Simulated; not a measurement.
# Worked sum: energy of one form of La over another

We look at the energy of one form of La over another. The value is E(A) − E(B), in meV per atom.

A: La (diamond, Fd-3m), 2 atoms in the cell; this is a structure built by hand that this text hasn't matched to a measured one.
```
CELL_PARAMETERS angstrom
      0.00000     3.34409     3.34409
      3.34409     0.00000     3.34409
      3.34409     3.34409     0.00000
ATOMIC_POSITIONS crystal
  La 0.00000 0.00000 0.00000
  La 0.25000 0.25000 0.25000
```

B: La (P6₃/mmc), 4 atoms in the cell.
```xyz
4
Lattice="3.7696 0.0000 0.0000 -1.8848 3.2645 0.0000 0.0000 0.0000 12.1190" Properties=species:S:1:pos:R:3 pbc="T T T"
La     0.0000     0.0000     0.0000
La     0.0000     0.0000     6.0595
La     0.0000     2.1764     3.0297
La     1.8848     1.0882     9.0892
```

Method: PAW, neutral cells at 0 K with nuclei at rest, on structures from PBE. The program runs with its default PAW set. Other levels take these structures, unless marked own geometry. The lattices are those relaxed with PBE, so at other levels the solids can be strained, which adds to the spread. A dispersion term (D3(BJ), or D4 for r2SCAN) was computed beside these levels and is taken off wherever the name lacks it. The runs are scalar-relativistic, without spin-orbit coupling. No phonons were computed, so the higher form may be unstable once its symmetry is let go.

Total energies of the cells in eV, at zero smearing width. They compare only within one column; the weights balance every element.

| cell | atoms | weight | r2SCAN | r2SCAN (own geometry) |
|---|---|---|---|---|
| A: La (diamond) | 2 | +2 | -12527.56358 | -12527.56613 |
| B: La (P6₃/mmc) | 4 | −1 | -25058.70864 | -25058.70961 |

r2SCAN: 2 × (-12527.56358) − (-25058.70864) = 3.581 eV; dividing by 4 atoms gives 895 meV/atom.

r2SCAN (own geometry): 2 × (-12527.56613) − (-25058.70961) = 3.577 eV; dividing by 4 atoms gives 894 meV/atom.

What follows from the r2SCAN value: Against the thermal energy at 300 K, k_BT = 25.9 meV, the difference of 895.4 meV per atom is 35 k_BT. To turn the order at 1000 K, where k_BT = 86.2 meV, the higher one would need 10 k_B per atom more entropy.
